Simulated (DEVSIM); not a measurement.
abrupt In0.49Ga0.51P p-n junction

Device: abrupt In0.49Ga0.51P p-n junction, at 350 K.

```tsv
layer (left to right)	material	thickness (μm)	Nd (cm⁻³)	Na (cm⁻³)	τn (s)	τp (s)
1	In0.49Ga0.51P	0.140	-	4.1e16	2.7e-9	2.7e-9
2	In0.49Ga0.51P	1.90	6.3e15	-	2.7e-9	2.7e-9
```

Left contact: ohmic. Right contact: ohmic. Voltage is applied to the left contact. Recombination: SRH at mid-gap. Mobility is constant in doping.

Constants are typed, rounded textbook-type inputs, not results; the design itself was drawn at random and stands for no fabricated device. Values at 300 K; Nc and Nv go as T^1.5, mobilities as T to minus their exponent, the gap by Varshni's rule with the affinity fixed.

| parameter | In0.49Ga0.51P |
|---|---|
| gap (eV) | 1.89 |
| affinity (eV) | 4 |
| permittivity | 11.8 |
| Nc (cm⁻³) | 9e17 |
| Nv (cm⁻³) | 1.3e19 |
| μn (cm²/Vs) | 1500 |
| μp (cm²/Vs) | 80 |
| T exponent of μn | 1.66 |
| T exponent of μp | 2 |
| Varshni α (eV/K) | 0.0005 |
| Varshni β (K) | 250 |

Model (solved in DEVSIM): 1D drift-diffusion, Boltzmann statistics, complete ionisation; no tunnelling, impact ionisation, image-force lowering or self-heating.

```
Item                                                Value
---------------------------------------------  ----------
Potential step across the device at zero bias     1.532 V
Largest field in the device at zero bias       50000 V/cm
Dark forward voltage at 1 A/cm²                   1.286 V
Dark forward voltage at 100 A/cm²                 1.446 V
```

Small-signal capacitance in reverse bias (quasi-static):

```csv
V (V),C (nF/cm²)
-0.2,16.5
-0.5,15.2
-1,13.6
-1.5,12.4
-2,11.5
-3,10.2
-4,9.28
-5,8.58
-6.5,7.79
-8,7.19
-10,6.57
```

Dark reverse current:

```csv
V (V),J (A/cm²)
-0.20,-2.7e-11
-0.50,-5.6e-11
-1.00,-9.8e-11
-1.50,-1.3e-10
-2.00,-1.7e-10
-3.00,-2.2e-10
-4.00,-2.7e-10
-5.00,-3.1e-10
-6.50,-3.7e-10
-8.00,-4.3e-10
-10.00,-4.9e-10
```
